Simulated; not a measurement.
Worked example: zone-centre phonon calculation of Pt (P6_3/mmc, 2 atoms in the cell).

Level of theory: LDA (PW92), default PAW files made with PBE (plane waves).

```
Pt
1.0
    2.75239     0.00000     0.00000
   -1.37619     2.38364     0.00000
    0.00000     0.00000     4.77775
Pt
2
Direct
  0.66667   0.33333   0.75000
  0.33333   0.66667   0.25000
```

Reference input (self-consistent single point, DFT, LDA (PW92), plane waves, default PAW files made with PBE): basis.ecutwfc = 30.9 Ry; kpoints.mp_grid.grid = 14 14 7; hamiltonian.xc = lda; hamiltonian.pseudopotentials = {kind: paw} (the program's default PAW files); scf.occupations.method = fermi_dirac; scf.occupations.width = 0.0073 Ry. This run's input differs from it in these lines:

Input:
```diff
@@ -13,3 +13,3 @@
   mp_grid:
-    grid: [14, 14, 7]
+    grid: [11, 11, 6]
 hamiltonian:
@@ -22,6 +22,4 @@
     width: 0.0073 Ry
-output:
-  forces: true
-  eigenvalues: true
-  stress: true
+phonons:
+  method: dfpt
```

Output, abridged:

```
SCF iter   1: F=—  HF=-24489.824116 eV  |F-HF|=—  |Δ(HF+E_count)|=         —  Δρ=7.77e-3  dr2=8.87e-3  ethr=1.77e-3  ⟨swp⟩=4.9  Hψ=12203  notcnv=0
all-band conjugate gradients solve this SCF's bands
preconditioner: auto → Kerker (q_TF=auto, 2.792 Å⁻¹)
SCF iter   2: F=—  HF=-24489.824078 eV  |F-HF|=—  |Δ(HF+E_count)|=   3.83e-5  Δρ=4.09e-3  dr2=2.26e-3  ethr=2.46e-5  ⟨swp⟩=2.1  Hψ=5275  notcnv=0
   [... lines left out ...]
SCF iter   5: F=—  HF=-24489.823645 eV  |F-HF|=—  |Δ(HF+E_count)|=   4.39e-6  Δρ=1.73e-5  dr2=6.45e-8  ethr=3.45e-9  ⟨swp⟩=1.1  Hψ=3265  notcnv=0
SCF iter   6: F=—  HF=-24489.823645 eV  |F-HF|=—  |Δ(HF+E_count)|=   1.59e-8  Δρ=4.51e-6  dr2=3.87e-9  ethr=1.79e-10  ⟨swp⟩=2.2  Hψ=4875  notcnv=0
SCF iter   7: F=—  HF=-24489.823645 eV  |F-HF|=—  |Δ(HF+E_count)|=  4.11e-10  Δρ=7.47e-7  dr2=9.86e-11  ethr=1.08e-11  ⟨swp⟩=1.7  Hψ=3618  notcnv=0
SCF iter   8: F=-24489.823645 eV  HF=-24489.823645 eV  |F-HF|=1.46e-11  |Δ(HF+E_count)|=  2.18e-11  Δρ=1.72e-7  dr2=5.81e-12  ethr=1.00e-12  ⟨swp⟩=5.1  Hψ=13322  notcnv=0
SCF 1 converged in 8 iterations: F = -24489.823645 eV  dr2 = 5.81e-12
DFPT response loops at Γ: preconditioner auto → Kerker (q_TF=auto, 2.792 Å⁻¹) (partly filled bands, converged f_vac=0.000) …
Free energy (F): -24489.823645 eV
Internal energy: -24489.703880 eV  (E = F + TS)
E sigma→0 (E₀):  -24489.763763 eV
Entropy (-TS):   -0.119765 eV (-59.883 meV/atom)
Fermi energy:    21.845351 eV
--- Phonons (Γ-DFPT): 2 representative perturbations + reference, on 144 of 726 k-points (Σ response iterations 6) ---
  k mesh reduced under 4 symmetry operations, with k and −k counted as one. Each operation leaves every solved displacement unchanged or reverses it
  ASR residual: 5.548e-4 → 0.000e0 eV/Å²; symmetrization residual: 3.561e-13 eV/Å²
  ASR residual per site (eV/Å²): 5.55e-4 5.55e-4
  Γ frequencies (cm⁻¹): -27.00 -27.00 0.00 0.00 0.00 153.64
  non-analytic LO–TO correction: not included (Born effective charges unavailable; polar crystals: no LO–TO splitting at Γ)
```

The run converged in 8 iterations. 

Summary of the result:
```
Item                                                                      Result
--------------------------------------------------------  ----------------------
Free energy E − TS (on the zero of these files)                   -24489.8236 eV
Fermi level (on the code's own zero)                                    21.85 eV
Zone-centre frequencies (cm⁻¹; negative means imaginary)  -27, -27, 0, 0, 0, 154
```

The starting cell comes from a database of computed structures (which also holds hypothetical and non-ambient phases and stackings), without a prior relaxation at this level. Platinum is fcc at ambient conditions; this hcp cell is a hypothetical stacking. It is also stretched at this level: the reference single point gives a pressure of about -13.6 GPa (negative means tension). The small imaginary pair belongs to this strained cell and to one k-mesh, and its convergence with the mesh isn't shown, so it doesn't settle whether relaxed hcp Pt is unstable. Its lattice was rescaled by up to half a per cent. Spin polarisation is off.
